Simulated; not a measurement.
Start of a relaxation of (Al,Si)(N,C) alloy cell Al31C5N31Si5 (wurtzite start), prepared with a machine-learned potential:

```xyz
72
Lattice="9.3771 -0.0004 0.0003 -4.6889 8.1200 -0.0007 0.0003 -0.0006 10.0552" Properties=species:S:1:pos:R:3 pbc="T T T"
Al     0.0094     1.8104    -0.0541
Al    -0.0033     1.8076     5.0354
Al    -1.5979     4.5524     0.0094
Al    -1.5294     4.4809     4.9826
Si    -3.1138     7.2096     0.0312
Al    -3.1340     7.2302     4.9884
Al     3.1310     1.7826     0.0094
Al     3.1252     1.8148     5.0431
Al     1.5431     4.5322    -0.0455
Al     1.5731     4.4840     5.0199
Al    -0.0335     7.2155     0.0285
Al     0.0161     7.2175     4.9666
Al     6.2223     1.8166    -0.0026
Al     6.2760     1.7881     5.0289
Al     4.7088     4.5206     0.0023
Al     4.6802     4.5034     5.0480
Al     3.1206     7.1906     0.0089
Al     3.1316     7.2433     5.0233
Al     1.5909     0.9051     2.5021
Al     1.5617     0.9005     7.5006
Si    -0.0324     3.6402     2.4796
Si     0.0078     3.6059     7.5219
Al    -1.5546     6.3042     2.5389
Al    -1.5520     6.3251     7.4523
Al     4.6821     0.8974     2.5183
Al     4.6938     0.8787     7.5354
Al     3.1304     3.6066     2.5173
Al     3.1038     3.6048     7.5548
Si     1.5187     6.3278     2.5074
Al     1.5339     6.3137     7.5320
Al     7.8092     0.9117     2.4749
Si     7.8264     0.9252     7.5564
Al     6.2575     3.6184     2.5231
Al     6.2714     3.5912     7.5274
Al     4.7038     6.2823     2.5277
Al     4.7027     6.3364     7.5048
N      0.0255     1.9052     1.8815
C     -0.0926     1.8157     6.9980
C     -1.5013     4.4548     1.9211
N     -1.5259     4.4716     6.9409
C     -3.1491     7.2217     1.8305
N     -3.1259     7.2091     6.8952
N      3.1236     1.8518     1.8996
N      3.1641     1.7849     6.9533
N      1.5367     4.5272     1.9486
C      1.4935     4.4834     6.9454
C      0.0790     7.1879     1.9479
N      0.0065     7.2389     6.8907
N      6.2574     1.8039     1.8858
N      6.3225     1.7371     6.9780
N      4.6488     4.4916     1.8993
N      4.7147     4.5143     6.9598
N      3.0556     7.1476     1.9352
N      3.1142     7.3258     6.9719
N      1.5648     0.9292     4.4198
N      1.5639     0.8136     9.4489
N      0.0364     3.5807     4.2735
N     -0.0295     3.6193     9.3711
N     -1.5586     6.2991     4.5134
N     -1.6643     6.3737     9.3566
N      4.7014     0.9283     4.4580
N      4.6839     0.9062     9.4209
N      3.1405     3.6039     4.4016
N      3.1249     3.6076     9.5007
N      1.6103     6.3001     4.3195
N      1.5763     6.3326     9.4369
N      7.8165     0.8964     4.3667
N      7.7975     0.8793     9.3910
N      6.2478     3.5908     4.4752
N      6.2397     3.6031     9.4070
N      4.6572     6.3060     4.4594
N      4.7503     6.3668     9.4306
```

These are PBE (plane waves to 420 eV, PAW) values and carry that method's errors. Scalar-relativistic, without spin–orbit coupling. Its k-point mesh 2×2×2, Fermi–Dirac width 0.01 eV.

Held fixed: nothing of the cell; free forces relaxed under 0.03 eV/Å.

Q: What does it relax into, and how much energy is released?

A: The energy falls by 0.185 eV, and the end has space group P1.

```xyz
72
Lattice="9.3903 -0.0027 0.0024 -4.6975 8.1282 -0.0043 0.0025 -0.0039 10.0491" Properties=species:S:1:pos:R:3 pbc="T T T"
Al     0.0063     1.8184    -0.0729
Al     0.0095     1.7984     5.0053
Al    -1.5963     4.5349     0.0009
Al    -1.5447     4.4985     4.9607
Si    -3.1305     7.2260     0.0202
Al    -3.1292     7.2276     4.9866
Al     3.1447     1.7903     0.0146
Al     3.1379     1.8102     5.0323
Al     1.5488     4.5365    -0.0650
Al     1.5790     4.4863     4.9952
Al    -0.0173     7.2338     0.0224
Al    -0.0029     7.2267     4.9599
Al     6.2272     1.8153     0.0027
Al     6.2833     1.7868     5.0227
Al     4.7070     4.5088     0.0081
Al     4.6927     4.5007     5.0334
Al     3.1114     7.2023    -0.0054
Al     3.1423     7.2371     4.9937
Al     1.5915     0.9126     2.4972
Al     1.5768     0.8908     7.5077
Si    -0.0303     3.6306     2.4831
Si    -0.0003     3.6177     7.5182
Al    -1.5617     6.3120     2.5200
Al    -1.5614     6.3316     7.4620
Al     4.7070     0.9049     2.5265
Al     4.6926     0.8778     7.5304
Al     3.1440     3.6010     2.5096
Al     3.1131     3.5989     7.5435
Si     1.5303     6.3345     2.5069
Al     1.5307     6.3238     7.5246
Al     7.8128     0.9142     2.4893
Si     7.8244     0.9122     7.5510
Al     6.2671     3.5986     2.5226
Al     6.2773     3.5997     7.5260
Al     4.6989     6.2890     2.5167
Al     4.7123     6.3345     7.5055
N      0.0276     1.9119     1.8802
C     -0.0913     1.8379     6.9979
C     -1.5014     4.4530     1.9304
N     -1.5062     4.4713     6.9394
C     -3.1664     7.2362     1.8237
N     -3.1329     7.2171     6.8971
N      3.1417     1.8329     1.9101
N      3.1603     1.7899     6.9464
N      1.5216     4.5373     1.9456
C      1.4874     4.4830     6.9362
C      0.0802     7.1966     1.9595
N      0.0032     7.2386     6.8935
N      6.2635     1.8030     1.8969
N      6.3320     1.7355     6.9796
N      4.6762     4.4916     1.9110
N      4.7066     4.5113     6.9515
N      3.0554     7.1461     1.9271
N      3.1163     7.3295     6.9575
N      1.5775     0.9143     4.4183
N      1.5757     0.8081     9.4534
N      0.0292     3.5859     4.2783
N     -0.0205     3.6291     9.3491
N     -1.5707     6.3094     4.4804
N     -1.6642     6.3768     9.3897
N      4.7119     0.9271     4.4588
N      4.6920     0.9012     9.4269
N      3.1481     3.6032     4.4038
N      3.1277     3.6054     9.4806
N      1.6023     6.3055     4.3198
N      1.5643     6.3343     9.4283
N      7.8351     0.8937     4.3797
N      7.8064     0.8811     9.3855
N      6.2558     3.5873     4.4732
N      6.2494     3.6028     9.4164
N      4.6811     6.3069     4.4469
N      4.7584     6.3677     9.4384
```
